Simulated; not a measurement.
The reference is Al in the fcc (Cu type) structure (space group Fm-3m, No. 225; a = 4.041 Å; relaxed with 0.1 eV smearing). Axes: x, y, z lie along the cube axes.

(Cell as relaxed with PBE.)

Levels (PAW, earlier PAW set): PBE (420 eV, scalar-relativistic without spin-orbit coupling); r2SCAN (500 eV, spin-orbit coupling left out).

Each level relaxes its own structure.

```tsv
base	PBE	r2SCAN
volume per atom	16.49 Å³	15.91 Å³
lattice parameter a	4.041 Å	3.992 Å
band gap	zero	zero
```

It is then changed as follows: strain tensor (xx, yy, zz, yz, xz, xy) = (+1.52, +0.77, −0.87, −0.93, +1.02, +0.19) %, atoms relaxed at fixed cell.

| quantity | PBE | r2SCAN |
|---|---|---|
| shortest interatomic distance | 2.830 Å | ? |
| stress (xx, yy, zz, yz, xz, xy; compression positive) | (-1.4, -1.1, -0.4, 0.5, -0.5, -0.1) GPa | ? |

**Question.** What does r2SCAN give?

**Answer.** 
- shortest interatomic distance, r2SCAN: 2.796 Å
- stress (xx, yy, zz, yz, xz, xy; compression positive), r2SCAN: (-1.8, -1.3, -0.2, 0.8, -0.8, -0.1) GPa

PBE's shortest interatomic distance lies 0.034 Å above r2SCAN's (1.2 %). Neither level is exact; r2SCAN is the comparison here, not a measurement.

Stability against distortions was not tested.
